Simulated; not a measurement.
Consider the following.

```xyz
2
Lattice="-0.0202 3.2249 3.2711 3.2249 -0.0202 3.2711 3.2046 3.2046 0.0000" Properties=species:S:1:pos:R:3 pbc="T T T"
Cd     0.0000     0.0000    -0.0083
Te     1.6023     1.6023     1.6438
```

Method: PBE with spin-orbit coupling, rigid bands (plane waves, PAW). Doping: 10¹⁶ carriers per cm³. Condition of this run: uniaxial stress along [110] of 0.5 GPa (compression positive) (the target of the relaxation). Cell: cell and atoms relaxed with PBEsol, then loaded as said.

**Question.** Predict the hole conductivity mass (n e² τ/σ) at 300 K from the diagonal elements of σ along x, y and z.

**Answer.** 0.44 (x), 0.44 (y), 0.56 (z) mₑ. The x and y axes aren't principal axes here: σ has a large positive xy element, so holes conduct better along the compressed [110] direction than along [1-10].

**Question.** Predict the electron conductivity mass (n e² τ/σ) at 300 K, by direction if it differs.

**Answer.** 0.065 (x), 0.065 (y), 0.066 (z) mₑ.

**Question.** And the band gap?

**Answer.** 0.48 eV at this level; semilocal functionals usually fall short of the measured gap.

Rigid bands, one relaxation time for all states, no polarons. Geometry: cell and atoms relaxed with PBEsol.
